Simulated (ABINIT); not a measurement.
# A self-consistent single point of VN (Fm-3m, 2 atoms in the cell) with ABINIT

Computed with PBE, norm-conserving pseudopotentials (PseudoDojo nc-sr-05 PBE standard) (plane waves; ABINIT).

Input:

```
# VN, PseudoDojo nc-sr-05 PBE standard
pp_dirpath "./"
pseudos "V.upf, N.upf"
acell 2.9488502380 2.9488502380 2.9488502380 Angstrom
rprim
         0.0000000000    0.7071067812    0.7071067812
         0.7071067812    0.0000000000    0.7071067812
         0.7071067812    0.7071067812    0.0000000000
natom 2
ntypat 2
znucl 23 7
typat 1 2
xcart
         0.0000000000    0.0000000000    0.0000000000
         2.0851520000    2.0851520000    2.0851520000
      Angstrom
ecut 1143 eV
occopt 7
tsmear 0.00734986
nband 14
kptopt 1
ngkpt 11 11 11
nshiftk 1
shiftk 0 0 0
nstep 50
toldfe 1.0e-09
prtwf 0
prtden 0
```

Log, with long lists cut:

```
 Symmetries : space group Fm -3 m (#225); Bravais cF (face-center cubic)

 -outvars: echo values of preprocessed input variables --------
            acell      5.5725193567E+00  5.5725193567E+00  5.5725193567E+00 Bohr
             ecut      4.20044789E+01 Hartree
              ixc     -101130
         kptrlatt       11    0    0      0   11    0      0    0   11
          kptrlen      6.12977129E+01
            natom           2
            nband          14
            ngfft          36      36      36
             nkpt          56
            nstep          50
             nsym          48
           ntypat           2
           occopt           7
            rprim      0.0000000000E+00  7.0710678120E-01  7.0710678120E-01
                       7.0710678120E-01  0.0000000000E+00  7.0710678120E-01
                       7.0710678120E-01  7.0710678120E-01  0.0000000000E+00
          spgroup         225
           toldfe      1.00000000E-09 Hartree
           tsmear      7.34986000E-03 Hartree
            typat      1  2
             xred      0.0000000000E+00  0.0000000000E+00  0.0000000000E+00
                       5.0000000000E-01  5.0000000000E-01  5.0000000000E-01
            znucl       23.00000    7.00000

== DATASET  1 ==================================================================

 Real(R)+Recip(G) space primitive vectors, cartesian coordinates (Bohr,Bohr^-1):
 R(1)=  0.0000000  3.9403662  3.9403662  G(1)= -0.1268918  0.1268918  0.1268918
 R(2)=  3.9403662  0.0000000  3.9403662  G(2)=  0.1268918 -0.1268918  0.1268918
 R(3)=  3.9403662  3.9403662  0.0000000  G(3)=  0.1268918  0.1268918 -0.1268918
 Unit cell volume ucvol=  1.2236008E+02 bohr^3
 Angles (23,13,12)=  6.00000000E+01  6.00000000E+01  6.00000000E+01 degrees

 getcut: wavevector=  0.0000  0.0000  0.0000  ngfft=  36  36  36
         ecut(hartree)=     42.004   => boxcut(ratio)=   2.21431

12 -101130 2 -1 1536                          pspcod,pspxc,lmax,lloc,mmax
     nproj     2     2     2

12 -101130 1 -1 1058                          pspcod,pspxc,lmax,lloc,mmax
     nproj     2     2     0

   3.42498480E+02                                ecore*ucvol(ha*bohr**3)

_setup2: Arith. and geom. avg. npw (full set) are    1590.962    1590.948

--- !BeginCycle
solver: {iscf: 7, nstep: 50, nline: 4, wfoptalg: 0, }
tolerances: {toldfe: 1.00E-09, }
...

     iter   Etot(hartree)      deltaE(h)  residm     vres2
 ETOT  1  -83.945764380935    -8.395E+01 3.669E-01 1.459E+03
 ETOT  2  -81.523429130171     2.422E+00 6.491E-02 1.370E+04
 ETOT  3  -84.242344806423    -2.719E+00 3.834E-02 6.763E+01
 ETOT  4  -84.250983085286    -8.638E-03 6.348E-03 2.381E+01
 ETOT  5  -84.253938311753    -2.955E-03 1.092E-03 7.148E+00
 ETOT  6  -84.255188383916    -1.250E-03 4.495E-04 2.792E-01
 ETOT  7  -84.255237596452    -4.921E-05 1.156E-04 1.654E-02
 ETOT  8  -84.255240534481    -2.938E-06 4.972E-05 3.475E-04
 ETOT  9  -84.255240597403    -6.292E-08 1.815E-05 4.490E-06
 ETOT 10  -84.255240598220    -8.168E-10 1.052E-05 2.848E-08
 ETOT 11  -84.255240598224    -4.604E-12 1.444E-05 3.327E-10

 At SCF step   11, etot is converged :
  for the second time, diff in etot=  4.604E-12 < toldfe=  1.000E-09

 Cartesian components of stress tensor (hartree/bohr^3)
  sigma(1 1)=  3.77834208E-04  sigma(3 2)=  0.00000000E+00
  sigma(2 2)=  3.77834208E-04  sigma(3 1)=  0.00000000E+00
  sigma(3 3)=  3.77834208E-04  sigma(2 1)=  0.00000000E+00

 ----iterations are completed or convergence reached----

 reduced coordinates (array xred) for    2 atoms
       0.000000000000      0.000000000000      0.000000000000
       0.500000000000      0.500000000000      0.500000000000
 cartesian forces (eV/Angstrom) at end:
    1     -0.00000000000000    -0.00000000000000    -0.00000000000000
    2     -0.00000000000000    -0.00000000000000    -0.00000000000000
 frms,max,avg= 0.0000000E+00 0.0000000E+00   0.000E+00  0.000E+00  0.000E+00 e/A
 length scales=  5.572519356715  5.572519356715  5.572519356715 bohr
              =  2.948850238000  2.948850238000  2.948850238000 angstroms
 Fermi (or HOMO) energy (hartree) =   0.49942   Average Vxc (hartree)=  -0.49583
 Eigenvalues (hartree) for nkpt=  56  k points:
 kpt#   1, nband= 14, wtk=  0.00075, kpt=  0.0000  0.0000  0.0000 (reduced coord)
  -1.90541   -0.93713   -0.93713   -0.93713   -0.15100    0.41924    0.41924    0.41924
   0.44630    0.44630    0.44630    0.48360    0.48360    0.70355
      occupation numbers for kpt#   1
   2.00000    2.00000    2.00000    2.00000    2.00000    2.00000    2.00000    2.00000
   2.00000    2.00000    2.00000    1.99765    1.99765    0.00000
 prteigrs : prtvol=0 or 1, do not print more k-points.

--- !EnergyTerms
comment             : Components of total free energy in Hartree
kinetic             :  3.74203179755909E+01
hartree             :  1.51110222864756E+01
xc                  : -1.45157690548671E+01
Ewald energy        : -6.54208554737251E+01
psp_core            :  2.79910305883514E+00
local_psp           : -5.93382434545610E+01
non_local_psp       : -3.09448149353601E-01
internal            : -8.42538728116052E+01
'-kT*entropy'       : -1.36778661923495E-03
total_energy        : -8.42552405982244E+01
total_energy_eV     : -2.29270169413494E+03
band_energy         : -6.96968948884057E+00
...

-Cartesian components of stress tensor (GPa)         [Pressure= -1.1116E+01 GPa]
- sigma(1 1)=  1.11162643E+01  sigma(3 2)=  0.00000000E+00
- sigma(2 2)=  1.11162643E+01  sigma(3 1)=  0.00000000E+00
- sigma(3 3)=  1.11162643E+01  sigma(2 1)=  0.00000000E+00

 Calculation completed.
```

The run converged in 11 iterations.

The starting cell comes from a database of computed structures (which also holds hypothetical and non-ambient phases and stackings), without a prior relaxation at this level. Its lattice was rescaled by a random factor within 2.5 % of one. Spin polarisation is off, so a magnetic state, if there is one, cannot be reached. With a pressure of about -11 GPa the cell is away from its equilibrium volume at this level.

Cost on one core of a shared machine: roughly 60 s.
